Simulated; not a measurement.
Take Mg in the hcp (Mg type) structure (space group P6_3/mmc, No. 194; a = 3.1952 Å, c = 5.1966 Å; relaxed with 0.1 eV smearing) as the base. Axes: x lies along a and z along c of the hexagonal cell.

Computed with PBE/PAW, spin-orbit coupling left out.

It is then changed as follows: the cell is compressed by 0.50 % along x with no lateral relaxation, atoms relaxed at fixed cell.

How does this affect the stress?

The stress (xx, yy, zz, yz, xz, xy; compression positive) is (0.3, 0.1, 0.1, 0.0, 0.0, 0.0) GPa.

The cells carry an imposed strain or load. Whether these cells are dynamically stable was not tested.
